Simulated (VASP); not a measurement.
# HgSe: energy against volume

HgSe (zinc blende, F-43m, 30.801 Å³/atom and stress up to 0.01 GPa in the relaxed cell, cube axes along x, y and z) under an equal strain ε along all three axes. PBE in VASP (plane waves, PAW), 480 eV, 10×10×10 Γ-centred mesh, Methfessel-Paxton smearing 0.10 eV; ions are relaxed, or left where forces stay under 0.02 eV/Å, within the symmetry of each cell. Against the start cell, which lies near the measured one, the relaxed cell differs by 9.6 % in volume; the values below rest on it.

Here V stands for volume and E for E less E0.

| volume (Å³/atom) | E less E0 (meV/atom) | pressure (GPa) |
|---|---|---|
| 28.9899 | 16.48 | 3.02 |
| 29.4359 | 9.17 | 2.18 |
| 29.8864 | 4.07 | 1.40 |
| 30.3415 | 1.06 | 0.68 |
| 30.8012 | 0.00 | 0.01 |
| 31.2656 | 0.79 | -0.60 |
| 31.7345 | 3.31 | -1.17 |
| 32.2082 | 7.45 | -1.69 |
| 32.6865 | 13.13 | -2.16 |
| 33.6573 | ? | ? |

The 9 complete rows are fitted with the third-order Birch-Murnaghan form, a cubic in V^(-2/3), E against V. With u = V^(-2/3) - 0.1018, the rows have u = 0.0041666, 0.0030935, 0.0020367, 0.0009958, -0.0000296, -0.0010398, -0.0020348, -0.0030154, -0.0039815. Least squares gives E = 0.006 + 166.0·u + 888832·u² + 4858831·u³. Residuals (row less fit): 0.000, 0.001, -0.002, 0.003, -0.002, 0.001, 0.003, -0.004, 0.002; standard error 0.003 (degrees of freedom: 5). Its minimum lies at u = -0.0000935, so V0 = (0.1017065)^(-3/2) = 30.83. There d²E/du² = 1775000 and d³E/du³ = 2.915e7, so B0 = (4/9) × 30.83^(-7/3) × 1775000 × 0.160218 = 42.4 GPa (the last factor turns the table's units into GPa), and B0' = 4 + (2/3) × 0.1017065 × (2.915e7)/1775000 = 5.1. B0' rests on the cubic coefficient alone and has a standard error well under 0.1 from these residuals.

Problem. What does the fit predict for E at V = 33.6573, and how far is the calculated value from it?

Solution. u = -0.0058716, so E = 0.006 + 166.0 × (-0.0058716) + 888832 × (-0.0058716)² + 4858831 × (-0.0058716)³ = 28.691 meV/atom. The calculation gives 28.71 meV/atom, 0.019 meV/atom above the prediction (0.1 % of the range of E in the table). The row lies outside the fitted rows, so this is an extrapolation. The scatter of the fitted rows lies at the last printed digit.

This level leaves no gap over 0.05 eV at strain -2.00, -1.50, -1.00, -0.50, 0.00, 0.50, 1.00, 1.50, 2.00, 3.00 %. Spin-orbit coupling is left out, which can shift these values for the heavy elements here. Other structures, which can take over under pressure, weren't tried. The same form fitted to the pressure column gives B0' = 5.1; series where the two differ by over 0.4 aren't shown. Rows are the converged runs of the series near zero and its far end, less any whose ions stayed unrelaxed beside relaxed ones; series whose fitted rows scatter by over a few per cent of the range, as at a crossing or softening among them, aren't shown in this form.
